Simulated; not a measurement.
We consider ZnSnP2 (model structure, started from the chalcopyrite type, I-42d, No. 122, 8 atoms in the cell), described by r²SCAN (PAW).

Run with plane-wave cutoff 560 eV, 8×8×8 k mesh, Fermi–Dirac smearing 0.01 eV, scalar-relativistic PAW data made under PBE.

Cell (relaxed at this level):

```
SnZnP2
1.0
   -2.82549     2.82549     5.66365
    2.82549    -2.82549     5.66365
    2.82549     2.82549    -5.66365
Zn Sn P
2 2 4
Cartesian
  0.00000   2.82549   2.83183
  0.00000   0.00000   0.00000
  2.82549   0.00000   2.83183
  0.00000   0.00000   5.66365
  1.41275   1.29006  -1.41591
  1.41275   1.53543   4.24774
  4.36092   1.41275   1.41591
 -1.53543   1.41275   7.07956
```

Problem. Give the computed band gap and bulk modulus B0.

Solution. 
* **band gap**: 1.24 eV (on the SCF k mesh)
* **bulk modulus B0**: 73.4 GPa

Note: the bulk modulus is −V dP/dV from two relaxed cells at ±2 % in volume; the relaxation could raise the start's symmetry but not lower it, so the cell can be a saddle point.

Spin–orbit coupling is not included.

Computed values are for the static lattice.

A model structure was made by putting elements into a prototype or built by hand; it is no filed structure, need not be a known phase, and can be a saddle point held by its symmetry.

The program is a code for electronic structure.
